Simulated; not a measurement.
Levels about the gap of amorphous Si30N38O3 (71 atoms in a cell of 806 Å³, 2.93 g/cm³; zone centre alone, so wide bands show as single levels with stretches between that a denser mesh fills), at the geometry that PBE relaxed, where it gives -0.3 GPa on a denser mesh. Exact exchange is cut at the faces of this small cell, which leaves a finite-size error. The participation number counts the atoms over which a state spreads; weights are charges in smoothed Voronoi cells. The levels come from a single point, so bond lengths are those of that geometry. Method of the levels: HSE06, scalar-relativistic without spin-orbit coupling. Sampling: the zone centre alone; Fermi-Dirac width 0.01 eV; collinear spin, started from moments on atoms (the moments died out). At PBE the levels at both edges of the gap are localised (band-tail or defect states), and the nearest spread-out levels lie 2.9 eV apart at the zone centre.

Preparation: random packing, a CHGNet melt and quench, and a DFT relaxation. O and N atoms were pushed apart under 1.9 Å during the dynamics, to hinder bonds among them. The hot cell started wider than the set density and was brought back towards it in steps. It is the lowest in DFT energy of 2 quenches. It is a model cell: composition and starting density were chosen by hand, and all elements were melted together. No dispersion term was used. Its density started from a set value of 2.93 and ended at 2.93 g/cm³. The simulated quench (nominally 380 K/ps over its main leg) is rapid and tends to freeze in more defects than a deposited or slowly cooled glass has. One small periodic cell is one sample of the glass; other quenches scatter about these values. The volume was held where the preparation left it and the shape relaxed, at a PBE pressure of -0.3 GPa (tension).

| E - E(highest filled), eV | filling | spin | participation number | largest on | weight N | weight Si | weight O |
|---|---|---|---|---|---|---|---|
| -0.97 | filled | dn | 13.7 | N, 3 neighbours | 0.90 | 0.10 | 0.01 |
| -0.78 | filled | up | 8.6 | N, 3 neighbours | 0.89 | 0.10 | 0.01 |
| -0.78 | filled | dn | 8.6 | N, 3 neighbours | 0.89 | 0.10 | 0.01 |
| -0.69 | filled | up | 11.7 | N, 3 neighbours | 0.88 | 0.10 | 0.02 |
| -0.69 | filled | dn | 11.7 | N, 3 neighbours | 0.88 | 0.10 | 0.02 |
| 0.00 | filled | up | 4.4 | N, 2 neighbours | 0.88 | 0.12 | 0.00 |
| 0.00 | filled | dn | 4.4 | N, 2 neighbours | 0.88 | 0.12 | 0.00 |
| 2.06 | empty | dn | 4.5 | Si, 3 neighbours | 0.44 | 0.56 | 0.00 |
| 2.06 | empty | up | 4.5 | Si, 3 neighbours | 0.44 | 0.56 | 0.00 |
| 3.56 | empty | dn | 32.9 | Si, 4 neighbours | 0.48 | 0.50 | 0.02 |
| 3.56 | empty | up | 32.9 | Si, 4 neighbours | 0.48 | 0.50 | 0.02 |
| 3.92 | empty | dn | 16.3 | Si, 4 neighbours | 0.42 | 0.56 | 0.02 |
| 3.92 | empty | up | 16.3 | Si, 4 neighbours | 0.42 | 0.56 | 0.02 |
| 4.29 | empty | dn | 29.6 | Si, 4 neighbours | 0.45 | 0.54 | 0.01 |

Most localised among these is the filled level at -0.00 eV, on a N atom, which has 2 neighbours (Si 1.66 Å, Si 1.69 Å).
